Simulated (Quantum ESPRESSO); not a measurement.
**Input and output of a self-consistent single point for AlN (F-43m, 2 atoms in the cell) (Quantum ESPRESSO)**

Computed with PBE, GBRV 1.5 ultrasoft (PBE) pseudopotentials (plane waves; Quantum ESPRESSO).

This input was run:

```fortran
&CONTROL
 calculation = 'scf'
 prefix = 'AlN'
 outdir = './work'
 pseudo_dir = './'
 tprnfor = .true.
 tstress = .true.
/
&SYSTEM
 ibrav = 0
 nat = 2
 ntyp = 2
 ecutwfc = 40
 ecutrho = 200
 occupations = 'fixed'
 nbnd = 8
/
&ELECTRONS
 conv_thr = 1.0e-11
 mixing_beta = 0.3
/
ATOMIC_SPECIES
Al    26.9815  al_pbe_v1.uspp.F.UPF
N     14.0070  n_pbe_v1.2.uspp.F.UPF
ATOMIC_POSITIONS {crystal}
Al    0.0000000000    0.0000000000    0.0000000000
N     0.7500000000    0.7500000000    0.7500000000
K_POINTS {automatic}
9 9 9  0 0 0
CELL_PARAMETERS {angstrom}
   0.0000000000     2.1839950000     2.1839950000
   2.1839950000     0.0000000000     2.1839950000
   2.1839950000     2.1839950000     0.0000000000
```

Output, abridged:

```
     Message from routine setup:
     using ibrav=0 with symmetry is DISCOURAGED, use correct ibrav instead
     G-vector sticks info
     --------------------
     sticks:   dense  smooth     PW     G-vecs:    dense   smooth      PW
     Sum         475     379    121                 6735     4909     941

     bravais-lattice index     =            0
     lattice parameter (alat)  =       5.8367  a.u.
     unit-cell volume          =     140.5988 (a.u.)^3
     number of atoms/cell      =            2
     number of atomic types    =            2
     number of electrons       =         8.00
     number of Kohn-Sham states=            8
     kinetic-energy cutoff     =      40.0000  Ry
     charge density cutoff     =     200.0000  Ry
     scf convergence threshold =      1.0E-11
     mixing beta               =       0.3000
     number of iterations used =            8  plain     mixing
     Exchange-correlation= SLA  PW   PBE  PBE
                           (   1   4   3   4   0   0   0)

     crystal axes: (cart. coord. in units of alat)
               a(1) = (   0.000000   0.707107   0.707107 )
               a(2) = (   0.707107   0.000000   0.707107 )
               a(3) = (   0.707107   0.707107   0.000000 )

     reciprocal axes: (cart. coord. in units 2 pi/alat)
               b(1) = ( -0.707107  0.707107  0.707107 )
               b(2) = (  0.707107 -0.707107  0.707107 )
               b(3) = (  0.707107  0.707107 -0.707107 )

     ./al_pbe_v1.uspp.F.UPF
     Pseudo is Ultrasoft + core correction, Zval =  3.0
     Using radial grid of  893 points,  3 beta functions with:
     Q(r) pseudized with  8 coefficients,  rinner =    0.900   0.900   0.900
                                                       0.900   0.900

     ./n_pbe_v1.2.uspp.F.UPF
     Pseudo is Ultrasoft + core correction, Zval =  5.0
     Using radial grid of  729 points,  4 beta functions with:
     Q(r) pseudized with  8 coefficients,  rinner =    0.900   0.900   0.900

     atomic species   valence    mass     pseudopotential
     Al                3.00    26.98150     Al( 1.00)
     N                 5.00    14.00700     N ( 1.00)

     24 Sym. Ops. (no inversion) found

   Cartesian axes

     site n.     atom                  positions (alat units)
         1        Al     tau(   1) = (   0.0000000   0.0000000   0.0000000  )
         2        N      tau(   2) = (   1.0606602   1.0606602   1.0606602  )

     number of k points=    35
                       cart. coord. in units 2pi/alat
        k(    1) = (   0.0000000   0.0000000   0.0000000), wk =   0.0027435
        k(    2) = (   0.0785674   0.0785674  -0.0785674), wk =   0.0219479
        k(    3) = (   0.1571348   0.1571348  -0.1571348), wk =   0.0219479
   [... 32 lines left out ...]

     Dense  grid:     6735 G-vectors     FFT dimensions: (  27,  27,  27)

     Smooth grid:     4909 G-vectors     FFT dimensions: (  24,  24,  24)

     Initial potential from superposition of free atoms

     starting charge       7.9975, renormalised to       8.0000

     Self-consistent Calculation

     iteration #  1     ecut=    40.00 Ry     beta= 0.30
     Davidson diagonalization with overlap
     ethr =  1.00E-02,  avg # of iterations =  4.0

     total energy              =     -26.97845609 Ry
     estimated scf accuracy    <       0.60553083 Ry

     iteration #  2     ecut=    40.00 Ry     beta= 0.30
     Davidson diagonalization with overlap
     ethr =  7.57E-03,  avg # of iterations =  1.1

     total energy              =     -27.04078325 Ry
     estimated scf accuracy    <       0.03904650 Ry

     iteration #  3     ecut=    40.00 Ry     beta= 0.30
     Davidson diagonalization with overlap
     ethr =  4.88E-04,  avg # of iterations =  2.2

     total energy              =     -27.04681625 Ry
     estimated scf accuracy    <       0.00683818 Ry

   [... 10 blocks of this kind left out ...]

     iteration # 14     ecut=    40.00 Ry     beta= 0.30
     Davidson diagonalization with overlap
     ethr =  3.22E-12,  avg # of iterations =  1.0

     total energy              =     -27.04702513 Ry
     estimated scf accuracy    <          6.6E-11 Ry

     iteration # 15     ecut=    40.00 Ry     beta= 0.30
     Davidson diagonalization with overlap
     ethr =  8.24E-13,  avg # of iterations =  1.7

     End of self-consistent calculation

          k = 0.0000 0.0000 0.0000 (   609 PWs)   bands (ev):

    -8.0748   6.9636   6.9636   6.9636  11.1334  19.4057  19.4057  19.4057

          k = 0.0786 0.0786-0.0786 (   585 PWs)   bands (ev):

    -7.8933   5.9887   6.8978   6.8978  11.9150  18.9415  19.5593  19.5593

   [... 33 blocks of this kind left out ...]

     highest occupied, lowest unoccupied level (ev):     6.9636   10.4582

!    total energy              =     -27.04702513 Ry
     estimated scf accuracy    <          8.1E-13 Ry

     The total energy is the sum of the following terms:
     one-electron contribution =      -0.99760328 Ry
     hartree contribution      =       5.65620525 Ry
     xc contribution           =      -9.90568224 Ry
     ewald contribution        =     -21.79994487 Ry

     convergence has been achieved in  15 iterations

     Forces acting on atoms (cartesian axes, Ry/au):

     atom    1 type  1   force =     0.00000000    0.00000000    0.00000000
     atom    2 type  2   force =     0.00000000   -0.00000000    0.00000000

     Total force =     0.000000     Total SCF correction =     0.000000

          total   stress  (Ry/bohr**3)                   (kbar)     P=       53.46
   0.00036341   0.00000000   0.00000000           53.46        0.00        0.00
   0.00000000   0.00036341   0.00000000            0.00       53.46        0.00
   0.00000000   0.00000000   0.00036341            0.00        0.00       53.46

   JOB DONE.
```

The run converged in 15 iterations.

The starting cell comes from a database of computed structures (which also holds hypothetical and non-ambient phases and stackings), without a prior relaxation at this level. With a pressure of about 5 GPa the cell is away from its equilibrium volume at this level.
